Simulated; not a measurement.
## Cu3N: electrons 7.0×10^21 cm⁻³

Start from Cu3N (space group Pm-3m, No. 221; a = 3.787 Å).

Perturbation: electron doping at 7.0×10^21 cm⁻³ (0.380 per cell), with a uniform compensating background at fixed cell and a 300 K Fermi–Dirac width.

Calculations: r2SCAN (PAW, no spin-orbit coupling). Settings: 16×16×16 k-points, 0.0259 eV Fermi–Dirac smearing.

* **Gap between the host's bands**: 0.13 eV (base 0.23 eV)
* **Gap character**: indirect, R → M (base indirect, R → M)
* **Valley order (the lowest conduction-band minima on the path, energy above the VBM, named in the base's zone)**: M along ⟨110⟩ 0.13 eV; Γ 1.17 eV (base M along ⟨110⟩ 0.23 eV; Γ 1.21 eV)
* **Fermi level relative to the doped band's edge (positive inside the band; to 0.05 eV)**: +1.25 eV

Cost of the whole job for the changed cell (relaxation, final SCF and bands): around 80 core-seconds (rough).

Carriers are added with a uniform compensating background; total energy and stress of such cells depend on the potential's zero and are not compared; many-body gap narrowing is missing at this level. Whether these cells are dynamically stable was not tested. All final runs are without spin polarisation. The zero or small gap of Cu3N can change with the level of theory.
